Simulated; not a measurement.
A computed series for PbF2: element substitutions

The reference is PbF2 in the fluorite structure (space group Fm-3m, No. 225).

```
CELL_PARAMETERS angstrom
      0.00000     2.94928     2.94928
      2.94928     0.00000     2.94928
      2.94928     2.94928     0.00000
ATOMIC_POSITIONS crystal
  Pb 0.00000 0.00000 0.00000
  F  0.75000 0.75000 0.75000
  F  0.25000 0.25000 0.25000
```

Each row replaces one element on all its sites; cell and atoms are relaxed.

Level of theory: PBEsol (PAW, scalar-relativistic without spin-orbit coupling).

```
variant  shortest interatomic distance     density  band gap
-------  -----------------------------  ----------  --------
base                           2.554 Å  7.94 g/cm³   4.31 eV
Pb → Ru                            ___  6.57 g/cm³      zero
Pb → Bi                        2.549 Å         ___      zero
Pb → Ge                        2.361 Å  4.53 g/cm³       ___
```

Problem. What belongs in the blanks?

Solution. 
- Pb → Ru, shortest interatomic distance: 2.252 Å
- Pb → Bi, density: 8.04 g/cm³
- Pb → Ge, band gap: 3.71 eV

Other magnetic orders, which the real material may have, were not ruled out. With Pb present, leaving out spin-orbit coupling can change the band edges. Whether these cells are dynamically stable was not tested. As relaxed here, RuF2, BiF2 and GeF2 are hypothetical phases, not in the database extracts checked. No Hubbard U is applied, and correlation can decide whether such a compound is a metal. Spin-polarised in the final run: RuF2; the other runs are not. An odd electron count without spin: BiF2.
